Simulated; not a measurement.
Structures of equal composition on the (000-1) surface of 4H silicon carbide (C plane on top): (√3x√3)R30° B adatom at H3; (√3x√3)R30° B adatom at T4. The slabs share one bottom face, and each structure is named by its start. These are constructed structures in small cells; real faces may alloy, dewet or reconstruct in larger ones, and not all known structures of the face are among them. Slabs of about 11 Å with all that they carry, Fermi-Dirac smearing of 0.025 eV. Bottom of the slabs: H caps. Relaxed from the named starts with such symmetry as they have, on meshes of like density; energies extrapolated to zero smearing; no spin-orbit coupling, no U. Spin-polarised runs, if any, are marked in brackets, and their order is one that fits the cell; the others ran without spin. Where a second, spin-polarised start was run, the lower counts.

Host crystal: 4H silicon carbide, with a band gap (PBE, scalar-relativistic without spin-orbit coupling).

Method: HSE06, at the PBE geometry (plane waves to 420 eV, PAW).

### Question
Rank these by energy per 1x1 cell (lowest first), as HSE06, at the PBE geometry gives it.

### Answer
(√3x√3)R30° B adatom at H3 (0.000 eV), (√3x√3)R30° B adatom at T4 (0.294 eV)
